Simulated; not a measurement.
# What isotropic strain −2.31 % does to PbI2

The parent structure is PbI₂ in the CdI2 type structure (space group P-3m1, No. 164; a = 4.560 Å, c = 7.054 Å).

One thing is altered: every lattice vector is shortened by 2.31 %; the atoms relax in the strained cell.

The values are results of DFT with r2SCAN+rVV10, PAW potentials and a 500 eV plane-wave cutoff, scalar-relativistic without spin-orbit coupling, not measurements. Γ-centred 8×8×5 mesh, Fermi–Dirac width 0.05 eV.

The volume per atom falls by 2.87 Å³ (42.34 Å³ → 39.47 Å³) and the space group stays P-3m1 (No. 164). The energy rises by 11 meV/atom and the band gap shrinks by 0.12 eV to 2.46 eV. The gap character stays direct at A and the mean gap deformation potential ΔEg/Δln V is +1.8 eV. The width of the top valence band goes up by 0.36 eV, from 0.92 eV to 1.28 eV and the electron mass changes from 1.3 mₑ along k, 0.24 mₑ across (at A) to 0.99 mₑ along k, 0.23 mₑ across (at A). The hole mass goes from 0.61 mₑ along k, 1.0 mₑ across (at A) to 0.47 mₑ along k, 0.51 mₑ across (at A).

Final structure:

```yaml
crystal:
  lattice:
    - [4.45458, 0.00000, 0.00000]
    - [-2.22729, 3.85778, 0.00000]
    - [0.00000, 0.00000, 6.89097]
  atoms:
    - { symbol: Pb, position: [0.00000, 0.00000, 0.00000] }
    - { symbol: I, position: [0.33333, 0.66667, 0.27717] }
    - { symbol: I, position: [0.66667, 0.33333, 0.72283] }
```

Spin-orbit coupling, missing from the scalar runs, can matter with I and Pb. Masses are band curvatures over ±0.01 Å⁻¹ around the edge. Along k means along the line from Γ to the band edge. Stability against distortions was not tested.
